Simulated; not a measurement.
## LaBr3 (P6₃/m, No. 176): smallest direct gap on the k points sampled by level of theory

No measured value is used here.

```tsv
level (code)	value (eV)	cell (Å³/atom)
PBEsol+SOC	?	30.98
PBEsol-D3(BJ)	3.17	28.73
r²SCAN+rVV10	3.61	30.96
Hartree–Fock	11.24	30.98
```

Complete the blanks.


- PBEsol+SOC, value (eV): 2.86

Computed values are for a static lattice. Spin–orbit coupling is included only where a level's name says +SOC; with heavier elements it mostly lowers gaps and can invert bands.  Values are at the measured cell; PBEsol-D3(BJ) at the level's own equilibrium cell; r²SCAN+rVV10 at the level's own equilibrium cell. Cutoffs and k meshes differ between the levels. The program's density-functional and Hartree–Fock values are scalar-relativistic unless marked +SOC, with PAW data made under PBE.
